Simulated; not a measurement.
Consider the following.

```
Si3N4
1.0
   -3.23155     3.23155     3.23155
    3.23155    -3.23155     3.23155
    3.23155     3.23155    -3.23155
N Si
8 6
Direct
  0.56180   0.56180   0.56180
  0.43820   0.50000   0.00000
  0.50000   0.00000   0.93820
  0.00000   0.43820   0.50000
  0.93820   0.50000   0.00000
  0.06180   0.06180   0.06180
  0.00000   0.93820   0.50000
  0.50000   0.00000   0.43820
  0.25000   0.12500   0.87500
  0.87500   0.25000   0.12500
  0.75000   0.37500   0.62500
  0.62500   0.75000   0.37500
  0.12500   0.87500   0.25000
  0.37500   0.62500   0.75000
```

No spin polarisation.

Method: PBEsol, PAW, 420 eV (no SOC). k-mesh 6×6×6 (Γ-centred); smearing 0.05 eV (Fermi–Dirac).

Problem. What electron mass does the calculation give?

Solution. 0.48 mₑ along k, 1.3 mₑ across (off the special points).

Problem. Predict the band gap.

Solution. 3.96 eV.

Problem. What smallest direct gap does the calculation give?

Solution. 4.12 eV.

Load acts through the strain it causes; cell and atoms are relaxed under it. Effective masses come from finite differences of ±0.01 Å⁻¹. Along k means along the line from Γ to the band edge. Whether these cells are dynamically stable was not tested. The cell was made from a hypothetical cubic form of Si$_{3}$N$_{4}$ (space group I-43d, No. 220; not the known α, β or spinel phases) by this change: pressure −1 GPa.
